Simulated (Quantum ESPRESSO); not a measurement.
## Quantum ESPRESSO run on LaMg₁₄Bi (Amm2, 16 atoms in the cell): self-consistent single point

Level of theory: PBEsol, SSSP 1.1.2 efficiency (PBE) pseudopotentials (plane waves; Quantum ESPRESSO).

Input as run:

```fortran
&CONTROL
   calculation = 'scf'
   prefix = 'pwscf'
   outdir = './out'
   pseudo_dir = './'
   tprnfor = .true.
   tstress = .true.
/
&SYSTEM
   ibrav = 0
   nat = 16
   ntyp = 3
   ecutwfc = 50
   ecutrho = 400
   occupations = 'smearing'
   smearing = 'cold'
   degauss = 0.0147
   input_dft = 'pbesol'
/
&ELECTRONS
   conv_thr = 1.0e-11
   mixing_beta = 0.4
/
ATOMIC_SPECIES
La   138.9055  La.GGA-PBE-paw-v1.0.UPF
Mg    24.3050  Mg.pbe-n-kjpaw_psl.0.3.0.UPF
Bi   208.9804  Bi_pbe_v1.uspp.F.UPF
ATOMIC_POSITIONS {crystal}
La    0.50000000    0.16632000    0.16632000
Mg    0.00000000    0.16705000    0.16705000
Mg    0.00000000    0.66744000    0.66744000
Mg    0.50000000    0.17113000    0.66269000
Mg    0.50000000    0.66269000    0.17113000
Mg    0.00000000    0.16598000    0.66722000
Mg    0.00000000    0.66722000    0.16598000
Mg    0.23955000    0.33166000    0.83014000
Mg    0.76045000    0.83014000    0.33166000
Mg    0.76045000    0.33166000    0.83014000
Mg    0.23955000    0.83014000    0.33166000
Mg    0.24291000    0.33596000    0.33596000
Mg    0.75709000    0.33596000    0.33596000
Mg    0.24907000    0.83583000    0.83583000
Mg    0.75093000    0.83583000    0.83583000
Bi    0.50000000    0.66498000    0.66498000
K_POINTS {automatic}
2 4 4  0 0 0
CELL_PARAMETERS {angstrom}
  10.53239000     0.00000000     0.00000000
   0.00000000     3.26509500     5.74871000
   0.00000000    -3.26509500     5.74871000
```

Log, with long lists cut:

```
     file Mg.pbe-n-kjpaw_psl.0.3.0.UPF: wavefunction(s)  3S renormalized

     Message from routine setup:
     using ibrav=0 with symmetry is DISCOURAGED, use correct ibrav instead
     G-vector sticks info
     --------------------
     sticks:   dense  smooth     PW     G-vecs:    dense   smooth      PW
     Sum        7905    3953   1103               360497   127415   18893

     bravais-lattice index     =            0
     lattice parameter (alat)  =      19.9033  a.u.
     unit-cell volume          =    2668.2084 (a.u.)^3
     number of atoms/cell      =           16
     number of atomic types    =            3
     number of electrons       =        54.00
     number of Kohn-Sham states=           32
     kinetic-energy cutoff     =      50.0000  Ry
     charge density cutoff     =     400.0000  Ry
     scf convergence threshold =      1.0E-11
     mixing beta               =       0.4000
     number of iterations used =            8  plain     mixing
     Exchange-correlation= PBESOL
                           (   1   4  10   8   0   0   0)

     crystal axes: (cart. coord. in units of alat)
               a(1) = (   1.000000   0.000000   0.000000 )
               a(2) = (   0.000000   0.310005   0.545812 )
               a(3) = (   0.000000  -0.310005   0.545812 )

     reciprocal axes: (cart. coord. in units 2 pi/alat)
               b(1) = (  1.000000  0.000000 -0.000000 )
               b(2) = ( -0.000000  1.612877  0.916066 )
               b(3) = (  0.000000 -1.612877  0.916066 )

     ./La.GGA-PBE-paw-v1.0.UPF
     Pseudo is Projector augmented-wave + core cor, Zval = 11.0
     Shape of augmentation charge: BESSEL
     Using radial grid of 1101 points,  8 beta functions with:
     Q(r) pseudized with 0 coefficients

     ./Mg.pbe-n-kjpaw_psl.0.3.0.UPF
     Pseudo is Projector augmented-wave + core cor, Zval =  2.0
     Shape of augmentation charge: PSQ
   [... lines left out ...]
        k(    3) = (   0.0000000   0.8064383  -0.4580328), wk =   0.1250000
        k(    4) = (   0.0000000   0.0000000   0.4580328), wk =   0.1250000
        k(    5) = (   0.0000000   1.2096574  -0.2290164), wk =   0.2500000
        k(    6) = (   0.0000000   0.8064383   0.0000000), wk =   0.1250000
        k(    7) = (   0.0000000   0.0000000  -0.9160655), wk =   0.0625000
        k(    8) = (  -0.5000000   0.0000000   0.0000000), wk =   0.0625000
        k(    9) = (  -0.5000000  -0.4032191   0.2290164), wk =   0.2500000
        k(   10) = (  -0.5000000   0.8064383  -0.4580328), wk =   0.1250000
        k(   11) = (  -0.5000000   0.0000000   0.4580328), wk =   0.1250000
        k(   12) = (  -0.5000000   1.2096574  -0.2290164), wk =   0.2500000
        k(   13) = (  -0.5000000   0.8064383   0.0000000), wk =   0.1250000
        k(   14) = (  -0.5000000   0.0000000  -0.9160655), wk =   0.0625000

     Dense  grid:   360497 G-vectors     FFT dimensions: ( 128,  80,  80)

     Smooth grid:   127415 G-vectors     FFT dimensions: (  90,  60,  60)

     Initial potential from superposition of free atoms

     starting charge      52.9785, renormalised to      54.0000

     negative rho (up, down):  4.173E-02 0.000E+00
     Self-consistent Calculation

     iteration #  1     ecut=    50.00 Ry     beta= 0.40
     Davidson diagonalization with overlap
     ethr =  1.00E-02,  avg # of iterations =  2.0

     negative rho (up, down):  4.252E-02 0.000E+00

     total energy              =   -1092.26049385 Ry
     estimated scf accuracy    <       5.35412067 Ry

     iteration #  2     ecut=    50.00 Ry     beta= 0.40
     Davidson diagonalization with overlap
     ethr =  9.92E-03,  avg # of iterations =  7.1

     negative rho (up, down):  4.185E-02 0.000E+00

     total energy              =   -1092.82140971 Ry
     estimated scf accuracy    <      32.81489372 Ry

     iteration #  3     ecut=    50.00 Ry     beta= 0.40
     Davidson diagonalization with overlap
     ethr =  9.92E-03,  avg # of iterations =  3.6

     negative rho (up, down):  4.220E-02 0.000E+00

     total energy              =   -1094.84418658 Ry
     estimated scf accuracy    <       2.13614372 Ry

   [... 18 blocks of this kind left out ...]

     iteration # 22     ecut=    50.00 Ry     beta= 0.40
     Davidson diagonalization with overlap
     ethr =  6.52E-13,  avg # of iterations =  1.4

     negative rho (up, down):  4.353E-02 0.000E+00

     total energy              =   -1095.13750898 Ry
     estimated scf accuracy    <          1.4E-10 Ry

     iteration # 23     ecut=    50.00 Ry     beta= 0.40
     Davidson diagonalization with overlap
     ethr =  2.59E-13,  avg # of iterations =  8.4

     negative rho (up, down):  4.353E-02 0.000E+00
     End of self-consistent calculation

          k = 0.0000 0.0000 0.0000 ( 15885 PWs)   bands (ev):

   -27.8366 -17.8588 -17.8553 -17.8046 -17.7933 -17.7880 -11.7254 -11.6337
   -11.5835  -6.3254  -1.5163  -0.5700   0.6324   1.5074   2.3127   2.3713
     2.5487   2.6354   2.8984   3.1372   3.1975   3.3663   3.4879   3.4978
     3.5997   3.6197   3.7325   3.8102   4.0656   4.4179   4.6391   5.6299

          k = 0.0000-0.4032 0.2290 ( 15945 PWs)   bands (ev):

   -27.8361 -17.8588 -17.8553 -17.8126 -17.7935 -17.7882 -11.7369 -11.6319
   -11.5840  -6.1599  -1.2522  -0.3379   0.3471   1.0501   1.3454   1.6866
     2.0175   2.2737   2.4608   2.5184   3.0800   3.3093   3.5165   3.5683
     4.1641   4.4748   4.7148   4.8198   4.8750   5.0582   5.4802   5.7368

   [... 12 blocks of this kind left out ...]

     the Fermi energy is     4.7632 ev

!    total energy              =   -1095.13750898 Ry
     estimated scf accuracy    <          2.3E-12 Ry
     smearing contrib. (-TS)   =      -0.00091538 Ry
     internal energy E=F+TS    =   -1095.13659360 Ry

     The total energy is F=E-TS. E is the sum of the following terms:
     one-electron contribution =    -171.08385603 Ry
     hartree contribution      =     106.35476218 Ry
     xc contribution           =     -94.90802137 Ry
     ewald contribution        =    -117.66671334 Ry
     one-center paw contrib.   =    -817.83276504 Ry

     convergence has been achieved in  23 iterations

     negative rho (up, down):  4.353E-02 0.000E+00

     Forces acting on atoms (cartesian axes, Ry/au):

     atom    1 type  1   force =     0.00000000    0.00000000   -0.00014970
     atom    2 type  2   force =     0.00000000    0.00000000    0.00100868
     atom    3 type  2   force =     0.00000000    0.00000000    0.00191088
     atom    4 type  2   force =     0.00000000    0.00240146    0.00025501
     atom    5 type  2   force =     0.00000000   -0.00240146    0.00025501
     atom    6 type  2   force =     0.00000000   -0.00098221   -0.00069041
     atom    7 type  2   force =     0.00000000    0.00098221   -0.00069041
     atom    8 type  2   force =    -0.00370882   -0.00014136   -0.00049208
     atom    9 type  2   force =     0.00370882    0.00014136   -0.00049208
     atom   10 type  2   force =     0.00370882   -0.00014136   -0.00049208
     atom   11 type  2   force =    -0.00370882    0.00014136   -0.00049208
     atom   12 type  2   force =    -0.00229040    0.00000000   -0.00027548
     atom   13 type  2   force =     0.00229040    0.00000000   -0.00027548
     atom   14 type  2   force =     0.00111244    0.00000000    0.00075215
     atom   15 type  2   force =    -0.00111244    0.00000000    0.00075215
     atom   16 type  3   force =     0.00000000    0.00000000   -0.00088409

     Total force =     0.009505     Total SCF correction =     0.000001

     negative rho (up, down):  4.353E-02 0.000E+00
          total   stress  (Ry/bohr**3)                   (kbar)     P=       -9.64
  -0.00006684   0.00000000   0.00000000           -9.83        0.00        0.00
   0.00000000  -0.00006742  -0.00000000            0.00       -9.92       -0.00
   0.00000000   0.00000000  -0.00006236            0.00        0.00       -9.17

   JOB DONE.
```

The run converged in 23 iterations.

The starting cell comes from a database of computed structures (which also holds hypothetical and non-ambient phases and stackings), without a prior relaxation at this level.

Cost on one core of a shared machine: roughly 30 min.
